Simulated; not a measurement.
The slab is Si(100) 2x1 dimer surface, one row of 4 dimers, 5 layers, bottom layer H-capped and fixed, every top atom capped by H; cell 7.7 x 15.3 Å; two neighbouring H replaced by OH; about 5 Å thick over the host's atoms, 24 atoms held; the lower dihydride is canted and the layers over it are shifted sideways by a few tenths of an Å, alike in all states. Calculation: PBE-D3(BJ) (plane waves to 420 eV, PAW). k mesh 2 x 1 x 1. The slab states were run without spin polarisation. Slab thickness, cell and mesh are as stated and are not converged limits. No zero-point or entropy terms are included. Each state was relaxed from one prepared geometry.

End state of this step: H2O attacks the fragment of TMG (once exchanged) and alkane forms. Atoms near the product:

| atom | x (Å) | y (Å) | z (Å) |
|---|---|---|---|
| Si(33) | 9.348 | 12.147 | 7.606 |
| Si(34) | 4.125 | 8.293 | 7.630 |
| H(60) | 8.817 | 12.143 | 9.010 |
| H(61) | 4.613 | 12.146 | 9.015 |
| O(62) | 4.799 | 8.184 | 9.130 |
| O(64) | 8.863 | 8.272 | 9.223 |
| H(65) | 7.948 | 8.539 | 9.409 |
| Ga(a0) | 4.583 | 6.858 | 10.394 |
| C(a5) | 6.761 | 10.475 | 10.925 |
| H(a6) | 6.984 | 11.440 | 10.458 |
| H(a7) | 7.702 | 9.988 | 11.206 |
| H(a8) | 6.192 | 9.856 | 10.221 |
| C(a9) | 6.192 | 6.166 | 11.228 |
| H(a10) | 6.626 | 6.933 | 11.881 |
| H(a11) | 5.964 | 5.276 | 11.825 |
| H(a12) | 6.927 | 5.911 | 10.456 |
| O(b0) | 2.873 | 6.518 | 10.788 |
| H(b1) | 6.157 | 10.637 | 11.824 |
| H(b2) | 2.257 | 7.125 | 10.325 |

Problem. What energy does it take to move CH4 into the gas, one a cell, with the surface relaxed behind it, and what are its closest contacts before it leaves?

Solution. 0.18 eV. Its closest contacts to the rest of the cell: H(a7)...H(65) 2.32 Å, H(a8)...H(65) 2.34 Å, H(a8)...O(62) 2.43 Å.

Here TMG is trimethylgallium.
